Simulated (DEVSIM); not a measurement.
Device: TaN/SiO2/p-InP capacitor, at 300 K.

Layer 1 from the left is SiO2, thickness (nm) 25.0. Layer 2 from the left is InP, thickness (nm) 1100, Na (cm⁻³) 3.1e17.

Metal gate on the left, work function 4.4 eV. Fixed charge at the semiconductor interface -1.8e11 cm⁻² (in units of +e); interface traps 1.3e10 cm⁻² eV⁻¹, uniform in energy, neutral level at 0.5 of the gap above the valence band.

The device is made up for the run: typed textbook-type constants, with dimensions and the other settings drawn at random. Values at 300 K.

SiO2: gap (eV) 9, affinity (eV) 0.9, permittivity 3.9. InP: gap (eV) 1.344, affinity (eV) 4.38, permittivity 12.5, Nc (cm⁻³) 5.7e17, Nv (cm⁻³) 1.1e19.

Simulated with DEVSIM: 1D Poisson equation in equilibrium, Boltzmann statistics, complete ionisation; no quantum confinement or tunnelling. Metal contacts follow the ideal Schottky-Mott rule: no Fermi-level pinning, no interface dipoles.

Problem. What does the simulation give for the minimum of the low-frequency capacitance, the flat-band voltage?

Solution. minimum of the low-frequency capacitance 0.0752 μF/cm²; flat-band voltage -1.03 V.
